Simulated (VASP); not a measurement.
# InP: band gap against strain

InP (zinc blende, F-43m, 25.712 Å³/atom and stress up to 0.05 GPa in the relaxed cell, cube axes along x, y and z) under an equal strain ε along x and y, with z held. r2SCAN in VASP (plane waves, PAW), 480 eV, 10×10×10 Γ-centred mesh, Gaussian smearing 0.05 eV; ions are relaxed, or left where forces stay under 0.02 eV/Å, within the symmetry of each cell. Gaps are the smallest on the run's k-mesh, which can miss an edge that lies off it, without spin-orbit coupling; in all rows the valence edge lies at Γ and the conduction edge at Γ.

Here s stands for strain and Eg for gap.

```
strain (%)  gap (eV)
----------  --------
0.00           1.044
0.50           0.969
1.00           0.895
1.50           0.821
3.00               ?
```

The 4 complete rows are fitted with a straight line, Eg against s. Means: s 0.75000, Eg 0.9323. About the means, the sum of products is -0.18575 and the sum of squares of s is 1.2500; the slope is their ratio. Least squares gives Eg = 1.0437 - 0.14860·s. Residuals (row less fit): 0.0003, -0.0004, -0.0001, 0.0002; standard error 0.0004 (degrees of freedom: 2). Over these rows the gap moves by -14.86 ± 0.03 eV per unit strain.

Task: Predict the withheld Eg at s = 3.00 from the fit, and compare with the calculation.

Result: Eg = 1.0437 - 0.14860 × 3.0 = 0.5979 eV. The calculation gives 0.605 eV, 0.0071 eV above the prediction (1.6 % of the range of Eg in the table). The row lies outside the fitted rows, so this is an extrapolation. The scatter of the fitted rows lies at the last printed digit.

A polynomial of degree 2 through the 6 other runs of the series gives 0.604 there, so most of the miss is curvature that the fit leaves out. Spin-orbit coupling is left out, which can shift this property for InP. Rows are the converged runs of the series near zero and its far end; series whose fitted rows scatter by over a few per cent of the range, as at a crossing or softening among them, aren't shown in this form, nor equations of state whose B0' disagrees with the runs' pressures. Most that stay on the fit to the last digits aren't either.
